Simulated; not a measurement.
SnO2 (P4_2/mnm), PBEsol, rigid bands: N_v = 4.73e19 cm⁻³ at 300 K and a hole conductivity mass of 1.40 mₑ along y (a = (4.77, 0.00, 0.00) Å; b = (0.00, 4.77, 0.00) Å; c = (0.00, 0.00, 3.21) Å).

**Question.** For 1e16 holes per cm³ at 300 K, place the Fermi level, estimate the Seebeck coefficient of a parabolic band with constant τ, and give mobility and conductivity for τ = 10 fs.

**Answer.** The level lies k_BT ln(N_v/p) = 0.219 eV above the valence-band maximum. S ≈ +(k_B/e)[ln(N_v/p) + 5/2] = 945 μV/K, against 940 μV/K from the full bands (mean over directions). μ = eτ/m = 12.6 cm²/(V·s) and σ = peμ = 0.0201 S/cm. τ is assumed, not computed.

Band transport and this doping are assumed; polarons and phonon drag are left out. Spin-orbit coupling is left out; where it splits the top of the valence band, N_v and the p-type Seebeck coefficient come out somewhat high without it.
